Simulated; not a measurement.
Step by step: energy of one form of Sc over another

Consider the energy of one form of Sc over another. The value is E(A) − E(B), in meV per atom.

A: Sc (diamond, Fd-3m), 2 atoms in the cell; this is a structure built by hand that this text hasn't matched to a measured one.
```
Sc
1.0
    0.00000     3.29106     3.29106
    3.29106     0.00000     3.29106
    3.29106     3.29106     0.00000
Sc
2
Direct
  0.00000   0.00000   0.00000
  0.25000   0.25000   0.25000
```

B: Sc (hcp, P6₃/mmc), 2 atoms in the cell. Conventional cell: a = b = 3.3191 Å, c = 5.1846 Å, α = β = 90.00°, γ = 120.00°.

Method: PAW, neutral cells at 0 K with nuclei at rest, on structures from PBE. The program runs with its default PAW set. Other levels take these structures. The lattices are those relaxed with PBE, so at other levels the solids can be strained, which adds to the spread. A dispersion term (D3(BJ), or D4 for r2SCAN) was computed beside these levels and is taken off wherever the name lacks it. No phonons were computed, so the higher form may be unstable once its symmetry is let go.

Total energies of the cells in eV, at zero smearing width. They compare only within one column; the weights balance every element.

```json
[
 {"cell": "A: Sc (diamond)", "atoms": "2", "weight": "+1", "PBE": "-4267.62600", "r2SCAN+D4": "-4276.89671"},
 {"cell": "B: Sc (hcp)", "atoms": "2", "weight": "−1", "PBE": "-4271.62070", "r2SCAN+D4": "-4281.32031"}
]
```

PBE: (-4267.62600) − (-4271.62070) = 3.995 eV; dividing by 2 atoms gives 1997 meV/atom.

r2SCAN+D4: (-4276.89671) − (-4281.32031) = 4.424 eV; dividing by 2 atoms gives 2212 meV/atom.

What follows from the PBE value: Against the thermal energy at 300 K, k_BT = 25.9 meV, the difference of 1997.4 meV per atom is 77 k_BT. To turn the order at 1000 K, where k_BT = 86.2 meV, the higher one would need 23 k_B per atom more entropy.
